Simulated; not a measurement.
**Spinel LiMn2O4**

Level of theory: BLYP (plane waves, PAW).

Numerical settings: plane-wave cutoff 520 eV, 12×12×12 k mesh, Fermi–Dirac smearing 0.05 eV, spin-polarised with parallel moments, scalar-relativistic PAW data made under PBE.

Cell (relaxed at this level):

```
CELL_PARAMETERS angstrom
      0.00000     4.11260     4.11260
      4.11260     0.00000     4.11260
      4.11260     4.11260     0.00000
ATOMIC_POSITIONS crystal
  Li 0.00000 0.00000 0.00000
  Li 0.25000 0.25000 0.25000
  Mn 0.62500 0.12500 0.62500
  Mn 0.12500 0.62500 0.62500
  Mn 0.62500 0.62500 0.12500
  Mn 0.62500 0.62500 0.62500
  O  0.38815 0.83555 0.38815
  O  0.41445 0.86185 0.86185
  O  0.38815 0.38815 0.83555
  O  0.86185 0.41445 0.86185
  O  0.38815 0.38815 0.38815
  O  0.86185 0.86185 0.86185
  O  0.83555 0.38815 0.38815
  O  0.86185 0.86185 0.41445
```
Starting moments (μB, in the order of the record's atoms Li Li Mn Mn Mn Mn O O O O O O O O): 0.0 0.0 4.0 4.0 4.0 4.0 0.0 0.0 0.0 0.0 0.0 0.0 0.0 0.0.

```yaml
bulk modulus B0: 136 GPa
pressure derivative B′ of the bulk modulus: 4.2
```

The run left the high-spin start and ended at 10 μB per cell (about 2.1 μB in each Mn sphere), a metallic state of lower spin than the high-spin Mn³⁺ and Mn⁴⁺ of the real compound. The bulk modulus and the cell belong to this lower-spin state.

Note: the magnetic order was assumed, not searched for or taken from measurement; the formula asks for a mixed valence, which symmetry can spread over equal sites; charge order can open a gap; the relaxation could not lower the start's symmetry, so the cell can be a saddle point above a distorted one; functionals without U or exact exchange can leave correlated insulators metallic, so the missing gap need not be real.

Computed values are for the static lattice.
